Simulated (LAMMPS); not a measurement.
Symmetric tilt boundaries about [001] in Si (diamond structure) at 0 K, each the lowest of many starting structures.

Model: classical force field (static), pair style sw, file Si.sw; code LAMMPS.

```
rotation (°)      energy   Σ  excess volume  plane
------------  ----------  --  -------------  -----
16.3          0.887 J/m²  25         0.15 Å  (710)
18.9          0.853 J/m²  37         0.12 Å  (610)
22.6          0.880 J/m²  13         0.15 Å  (510)
28.1          0.848 J/m²  17         0.12 Å  (410)
36.9          0.665 J/m²   5         0.17 Å  (310)
43.6          0.773 J/m²  29         0.13 Å  (520)
67.4          0.760 J/m²  13         0.03 Å  (320)
73.7          0.731 J/m²  25         0.01 Å  (430)
79.6          0.625 J/m²  61        -0.01 Å  (650)
```

Caution (row 18.9): the lowest energy was reached by under three starts, so a lower structure may have been missed.
